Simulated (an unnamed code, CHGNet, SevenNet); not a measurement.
## HgTe (P3₁21, No. 152, 6 atoms in the cell; start mp-358; a measured phase of this formula has another space group): properties by level of theory

```
level (code)     lattice parameter a (Å)  c axis length (Å)
---------------  -----------------------  -----------------
CHGNet-r²SCAN                      4.606             11.837
SevenNet-l3i5                      4.690                ___
PBE (unnamed code)                         ___             10.403
PBEsol (unnamed code)                    4.513                ___
r²SCAN (unnamed code)                    4.679             10.386
```

Task: Some entries are withheld; supply them.

Result: 
- SevenNet-l3i5, c axis length (Å): 10.459
- PBE (unnamed code), lattice parameter a (Å): 4.745
- PBEsol (unnamed code), c axis length (Å): 10.155

Caveats: the cell has another shape than the first-principles one, perhaps another minimum in the same group (CHGNet-r²SCAN); the relaxation could not lower the start's symmetry, so the cell can be a saddle point above a distorted one (CHGNet-r²SCAN, SevenNet-l3i5, PBE). The unnamed code's density-functional and Hartree–Fock values are scalar-relativistic unless marked +SOC, with PAW data made under PBE.

The computed numbers hold no vibrational or temperature effects.

A start named mp-… is a Materials Project structure, which need not be a measured phase.
